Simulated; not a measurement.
Method: PBE (plane waves to 420 eV, PAW).

Electrostatic potential energy of an electron, averaged over planes parallel to the surface, in eV from the Fermi level, for Ti on the 1x1 (0001) surface of hcp Ti, one in a 2x2 cell, started at the site 'hollow Ti-Ti-Ti over Ti at depth 2.2 Å':

```tsv
z (Å)	V (eV)
5.20	4.35
5.49	4.35
5.78	4.35
6.07	4.34
6.36	4.32
6.64	4.28
6.93	4.21
7.22	4.09
7.51	3.84
7.80	3.40
8.09	2.59
8.38	1.16
8.67	-1.41
8.96	-6.21
9.24	-10.75
9.53	-12.78
9.82	-11.99
10.11	-8.55
10.40	-3.76
10.69	-1.40
10.98	-3.46
11.27	-8.19
11.56	-11.74
11.84	-12.60
12.13	-10.58
12.42	-6.00
12.71	-1.38
13.00	0.01
13.29	-1.60
13.58	-6.15
13.87	-10.58
14.16	-12.49
14.44	-11.54
14.73	-7.94
15.02	-3.30
15.31	-1.10
15.60	-2.96
15.89	-7.24
16.18	-10.96
16.47	-12.28
16.76	-10.75
17.04	-6.73
17.33	-2.34
17.62	-0.21
17.91	-0.10
18.20	-0.49
18.49	-0.62
18.78	-0.23
19.07	0.71
19.36	1.81
19.64	2.39
19.93	2.70
20.22	2.87
20.51	2.96
20.80	3.02
21.09	3.05
21.38	3.07
21.67	3.08
21.96	3.08
22.24	3.09
22.53	3.09
22.82	3.09
```

Model: 17-atom slab, 6.8 Å thick at the start under the adsorbate (thin: gaps and levels are the slab's own), 6x6x1 mesh, Fermi-Dirac 0.1 eV, dipole correction, 8 atoms held, the rest relaxed; start symmetry kept, larger cells not searched; spin-polarised, no spin-orbit, no U, no dispersion correction. At the end it is bonded to 3 Ti. In PBE this state lies 0.04 eV over the lowest of the starts that converged ('bridge Ti-Ti (span 2.9 Å)').

### Question
The surface cell has an area of 29.91 Å². What dipole along the normal does the step between the two vacuum levels imply?

### Answer
the top vacuum level lies 1.27 eV below the bottom one; p = −ε₀ A ΔV (ε₀ = 0.005526 e/(V·Å)) gives 0.21 e·Å a cell.
